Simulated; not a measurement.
YN, response to strain

Start from YN in the rock salt structure (space group Fm-3m, No. 225; a = 4.856 Å). Axes: x, y, z lie along the cube axes.

Strains are applied to the cell and any free atomic positions relax; under biaxial strain the out-of-plane vector relaxes too.

Calculations: PBEsol, no spin-orbit coupling.

Notes on the quantities. energy relative to the base: free energy F; pressure: mean of the normal stresses, compression positive.

```tsv
change	band gap	energy relative to the base	space group	pressure	shortest interatomic distance
base	0.08 eV	0 meV/atom	Fm-3m (No. 225)	0.0 GPa	2.428 Å
biaxial strain +3.61 %, plane normal [001], relaxed out of plane	zero	+39 meV/atom	I4/mmm (No. 139)	-7.4 GPa	2.389 Å
uniaxial strain ε_yy = −3.43 %	zero	+21 meV/atom	I4/mmm (No. 139)	6.9 GPa	2.345 Å
tensor shear ε_xz = −3.61 %	zero	+29 meV/atom	Immm (No. 71)	0.0 GPa	2.428 Å
tensor shear ε_xy = −0.58 %	0.05 eV	+0.8 meV/atom	Immm (No. 71)	0.01 GPa	2.428 Å
```

The mesh was chosen for an insulator and is coarse for the gapless case. Stability against distortions was not tested. The base started in Pnma and relaxed to Fm-3m at this level. All final runs are without spin polarisation. The zero or small gap of YN can change with the level of theory.
